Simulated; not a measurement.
**RhGe: biaxial strain −2.14 %, plane normal [001], relaxed out of plane**

Consider RhGe (space group Pnma, No. 62; a = 5.659 Å, b = 3.261 Å, c = 6.433 Å). Axes: x, y, z lie along a, b, c of the conventional cell.

One thing is altered: biaxial strain −2.14 %, plane normal [001], relaxed out of plane (Cartesian); in-plane vectors clamped, the third vector and the atoms free.

Calculations: PBEsol, no SOC, earlier PAW set. Settings: 8×14×7 k-points along a, b, c, 0.05 eV Fermi–Dirac smearing, for the changed cell.

* **Volume per atom**: 14.56 Å³ (base 14.84 Å³)
* **Pressure (mean of the normal stresses, compression positive)**: 3.4 GPa (base 0.0 GPa)
* **Band gap**: zero (base zero)
* **Out-of-plane strain**: +2.49 % (rough)
* **Mean in-plane stress (compression positive)**: +5.1 GPa (rough)

Cost of the whole job for the changed cell (relaxation, final SCF and bands): very roughly 3 core-minutes.

Without a gap, meshes like the base's 8×14×7 leave anisotropic stresses uncertain by several tenths of a GPa, and small strain energies with them. Whether these cells are dynamically stable was not tested. The final runs are not spin-polarised. Filled and empty bands overlap in both cells, so RhGe is a metal here.
